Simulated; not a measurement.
# GaS (1×1) on WTe2 (1×1), started at antiparallel, no shift (WTe2 trigonal-prismatic (1H), a metastable form; with Te of the lower layer towards S of the upper; facing atoms over hollows or bridges; layers strained to one cell)

Methods: PBE+D3(BJ) (plane waves to 420 eV, PAW); PBE+D3(BJ) with spin-orbit coupling (plane waves to 420 eV, PAW); HSE06 (plane waves to 420 eV, PAW). Geometries and values that name no level are of the first. Values not marked SOC have no spin–orbit coupling. Its k-point mesh 9×9×1, Fermi–Dirac width 0.01 eV. HSE06 ran on meshes of its own (9×9×1); its edges and gaps are taken over the mesh and over extra points off it, mostly where PBE has its edges. A dipole correction is on.

| Quantity | Result |
|---|---|
| gap between facing atomic planes | 3.20 Å |
| step of the vacuum level across the stack (top less bottom) | +0.06 eV |
| in-plane strain of GaS against the same sheet relaxed alone | -2.3 % |
| interaction energy of the frozen layers | -26.3 meV/Å² |
| interaction energy without the D3 term at this geometry | +5.0 meV/Å² |
| PBE gap over the mesh and listed points off it | 0.99 eV, direct |
| valence and conduction edges under the vacuum level of the lower face | 4.67 and 3.68 eV |
| HSE06 gap at the same geometry | 1.35 eV |
| PBE+SOC gap at the same geometry | 0.73 eV |
| valence and conduction offsets, upper less lower, from the shift of the potential inside the sheets | -1.71 and -0.18 eV |
| pair of offsets from the separate layers' vacuum levels | -1.75 and -0.22 eV |
| alignment of the rigid sheets, which mixing between the layers can blur | type II (staggered) |

```xyz
7
Lattice="3.5102 0.0000 0.0000 -1.7551 3.0399 0.0000 0.0000 0.0000 29.3600" Properties=species:S:1:pos:R:3 pbc="T T T"
Te     1.7551     1.0133     8.9040
W      0.0000     2.0266    10.7273
Te     1.7551     1.0133    12.5499
S      0.0000     2.0266    15.7489
Ga     1.7551     1.0133    16.8798
Ga     1.7551     1.0133    19.3246
S      0.0000     2.0266    20.4556
```
